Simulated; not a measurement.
Consider ZnCu₂SnS₄ (space group I-4, No. 82; a = 5.4145 Å, c = 10.8227 Å). Axes: x, y, z lie along a, b, c of the conventional cell.

Computed with r2SCAN, PAW, 500 eV (no spin-orbit coupling), earlier PAW set.

One thing is altered: uniaxial strain ε_zz = +5.63 %, all other strain components held at zero; the atoms relax in the strained cell.

Q: Predict the stress tensor and what it implies for the stiffness.

A: Stress of the strained cell less that of the base (GPa, compression positive):
```
  -2.98    0.00    0.00
   0.00   -2.98    0.00
   0.00    0.00   -5.36
```

Then −Δσ_ii/ε with ε = 0.0563 gives secant stiffness values (nonlinear terms included at this strain): C33 ≈ 95 GPa, C13 ≈ 53 GPa and C23 ≈ 53 GPa.

As a check, the harmonic strain energy −½ V₀ Δσ:ε is 19 meV/atom; the computed energy rise is 19 meV/atom.

Stability against distortions was not tested. All final runs are without spin polarisation.
